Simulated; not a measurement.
Cell and atoms of molten tellurium (Te56): The frame is taken from the liquid, at a set temperature of 900 K (mean kinetic temperature of the stretch 854 K), run with the CHGNet potential and a short-range wall. The volume is set by the preparation, not predicted. It is a model cell: composition and starting density were chosen by hand, and all elements were melted together. Levels lie close to the Fermi energy in this frame, and no moments were tried. The stretch lasted under a few ps.

```xyz
56
Lattice="12.6910 0.0000 0.0000 0.0000 12.6910 0.0000 0.0000 0.0000 12.6910" Properties=species:S:1:pos:R:3 pbc="T T T"
Te    10.1502     1.4615     0.3215
Te     9.3594     7.5201     4.8154
Te     1.1836     3.4344     9.0674
Te     3.1917     1.1831     0.3737
Te     5.6321     5.8320    12.3192
Te    11.9837     5.0371     3.7048
Te     7.1807     4.9664     7.9089
Te     7.4632     2.5719     4.9764
Te     8.0307    10.7393     0.9054
Te     6.6188    10.2810    10.9162
Te     1.0564     9.1639     3.4479
Te     7.9118     7.2301     9.7715
Te     4.2351     8.9234     4.1583
Te     3.8964     3.9068     1.4646
Te     5.4389     8.8373     8.9155
Te     5.5210    11.6434     6.2732
Te    11.0047     8.7650     1.8959
Te    12.6794    11.8841     5.9445
Te     5.0310    12.3114     8.9079
Te     9.6266     4.2802     1.2183
Te    10.3260    11.2592     3.1991
Te     1.3652     6.7901     9.2563
Te     8.7991     1.9905    10.6556
Te     5.0105     2.9279     8.3059
Te    10.9472     9.3063     6.6082
Te     9.3874     6.5714    12.0450
Te     0.7793    12.1146     3.4228
Te     1.2055    10.2278     8.5833
Te     1.7759     5.6014     1.9139
Te     4.6796    12.1033     3.3111
Te    10.3904     3.1295     5.4001
Te     3.8904     9.8921     1.1785
Te     4.3427     4.4185     4.9175
Te     2.6018     1.1820     7.7004
Te    12.3139     6.8579    12.2813
Te     2.2399    11.6346    10.9593
Te    11.2400     2.4897     8.4834
Te     1.6733     8.7520    12.0870
Te    11.5784    12.0902     8.7226
Te     8.4390    12.1373     5.3926
Te     8.6747    11.2256     8.1143
Te     1.6049     7.1970     6.0619
Te    10.7799     9.8008    11.8613
Te     8.0344     1.6302     7.9396
Te     6.1434     1.2636    11.3654
Te     7.0042     8.9405     4.5589
Te     6.6009     4.2830     2.3350
Te     6.5884     7.1566     1.8284
Te     1.4221     3.5579     5.3052
Te     4.6899     7.0550     6.6519
Te     6.3633     0.3898     1.4792
Te    10.2381     5.1052     8.7566
Te     0.2998     0.7285     0.7125
Te    12.2210     3.3127     0.1319
Te     2.6968     5.1282    10.8643
Te    11.5450     5.7827     6.2351
```

All values below come from PBE-D3(BJ), scalar-relativistic without spin-orbit coupling, PAW (unnamed code default set, large-core Te) (plane waves to 420 eV). Sampling: one k-point at (1/4, 1/4, 1/4); Fermi-Dirac width 0.1 eV; no spin polarisation. One k-point is coarse where levels lie close to the Fermi energy, as here: forces can move by some tenths of an eV/Å on a denser mesh.

Problem. What static pressure (without the ions' kinetic part) does the frame have on this sampling and cutoff?

Solution. 0.17 GPa

Problem. Give the DFT forces beside those of the CHGNet potential, and the mean absolute difference of the components.

Solution. 
| atom | Fx | Fy | Fz | Fx CHGNet | Fy CHGNet | Fz CHGNet |
|---|---|---|---|---|---|---|
| Te1 | -0.52 | -1.28 | 1.34 | -0.31 | -0.53 | 0.50 |
| Te2 | 0.43 | -0.07 | 0.33 | 0.22 | 0.20 | 0.34 |
| Te3 | 0.35 | -0.17 | -0.30 | 0.32 | -0.17 | -0.05 |
| Te4 | -0.33 | -0.05 | -0.41 | -0.17 | -0.06 | -0.21 |
| Te5 | -0.11 | -0.17 | -0.99 | -0.05 | 0.07 | -0.14 |
| Te6 | 0.61 | -0.66 | -2.16 | 0.60 | -0.46 | -1.01 |
| Te7 | -0.02 | 0.15 | -0.03 | -0.12 | -0.05 | 0.20 |
| Te8 | -0.08 | 0.33 | -0.48 | 0.28 | 0.08 | 0.10 |
| Te9 | 0.54 | 0.08 | -0.06 | 0.15 | -0.01 | -0.29 |
| Te10 | 0.74 | 0.95 | 0.69 | 0.15 | 0.02 | 0.44 |
| Te11 | 0.32 | -0.57 | 0.26 | 0.07 | 0.02 | 0.05 |
| Te12 | -1.12 | 0.37 | -0.74 | -0.11 | -0.07 | -0.26 |
| Te13 | -1.61 | -0.29 | -0.42 | -0.40 | -0.02 | -0.31 |
| Te14 | -0.78 | -0.20 | -0.03 | -0.23 | -0.25 | 0.00 |
| Te15 | -0.54 | -0.92 | -0.82 | -0.21 | -0.35 | -0.16 |
| Te16 | -0.11 | -0.03 | -0.39 | -0.05 | 0.06 | -0.16 |
| Te17 | 0.13 | -0.02 | -0.33 | 0.00 | 0.40 | -0.31 |
| Te18 | -0.26 | 0.15 | 1.37 | -0.32 | -0.15 | 0.93 |
| Te19 | -0.17 | -0.04 | 0.47 | -0.26 | 0.15 | 0.05 |
| Te20 | -0.57 | 0.66 | 0.38 | -0.09 | 0.08 | 0.03 |
| Te21 | -0.36 | 0.35 | -0.45 | -0.21 | -0.03 | -0.08 |
| Te22 | -0.58 | 0.89 | -0.82 | -0.16 | 0.42 | -0.61 |
| Te23 | -0.46 | 0.33 | -0.71 | -0.32 | 0.11 | -0.19 |
| Te24 | -0.05 | 0.01 | 0.01 | -0.07 | 0.15 | -0.21 |
| Te25 | -0.27 | -0.42 | -0.20 | -0.23 | -0.03 | -0.14 |
| Te26 | 0.07 | -0.20 | 0.85 | -0.09 | 0.01 | 0.04 |
| Te27 | 0.65 | -0.43 | -1.31 | 0.31 | -0.15 | -0.70 |
| Te28 | 0.06 | 0.13 | 0.08 | -0.03 | 0.35 | 0.35 |
| Te29 | -0.38 | 0.50 | -0.09 | -0.11 | 0.11 | 0.11 |
| Te30 | -0.94 | -0.68 | 0.89 | -0.58 | -0.39 | 0.40 |
| Te31 | -0.33 | -0.55 | -0.48 | -0.38 | -0.18 | -0.27 |
| Te32 | 0.01 | -0.05 | 0.13 | -0.30 | -0.10 | 0.19 |
| Te33 | -0.63 | -0.55 | 0.11 | -0.59 | -0.01 | 0.32 |
| Te34 | -0.09 | 0.30 | -0.21 | 0.29 | 0.46 | 0.12 |
| Te35 | -0.53 | -0.55 | 0.57 | 0.00 | 0.21 | -0.02 |
| Te36 | 0.17 | -0.38 | -0.09 | -0.09 | -0.31 | -0.12 |
| Te37 | -0.48 | -0.71 | -0.05 | 0.18 | -0.19 | -0.03 |
| Te38 | 1.13 | 1.06 | -0.01 | 0.42 | 0.44 | 0.20 |
| Te39 | -0.20 | -0.47 | 0.77 | 0.11 | -0.30 | 0.05 |
| Te40 | 0.00 | -0.04 | -0.54 | 0.06 | -0.01 | -0.13 |
| Te41 | 0.22 | -0.14 | 0.42 | 0.35 | -0.08 | -0.16 |
| Te42 | 0.05 | 0.29 | 0.27 | 0.16 | 0.00 | 0.10 |
| Te43 | -0.08 | 0.02 | 0.37 | -0.06 | -0.30 | 0.65 |
| Te44 | -0.30 | 0.01 | -0.38 | -0.22 | 0.04 | -0.34 |
| Te45 | -0.36 | 0.33 | 0.22 | -0.20 | 0.10 | 0.04 |
| Te46 | 0.79 | 0.62 | 0.07 | 0.12 | -0.03 | -0.02 |
| Te47 | 1.51 | -0.02 | 0.87 | 0.21 | 0.05 | 0.24 |
| Te48 | -0.04 | 0.40 | 0.34 | -0.02 | -0.03 | -0.07 |
| Te49 | 0.79 | -0.08 | -0.05 | 0.71 | 0.31 | -0.20 |
| Te50 | -0.08 | -0.20 | -0.28 | -0.31 | -0.30 | -0.11 |
| Te51 | 1.35 | 0.51 | -0.45 | 0.68 | 0.14 | -0.40 |
| Te52 | -0.25 | 0.59 | 0.80 | -0.26 | 0.21 | 0.21 |
| Te53 | 0.98 | -0.88 | -0.20 | 0.43 | -0.48 | 0.03 |
| Te54 | 0.57 | 1.43 | -0.49 | 0.29 | 0.65 | -0.20 |
| Te55 | 0.94 | -0.51 | 0.72 | 0.38 | -0.34 | 0.21 |
| Te56 | 0.21 | 0.90 | 1.66 | 0.07 | 0.49 | 0.97 |
(forces in eV/Å)
Mean absolute difference 0.319 eV/Å against an r.m.s. DFT component of 0.60 eV/Å.
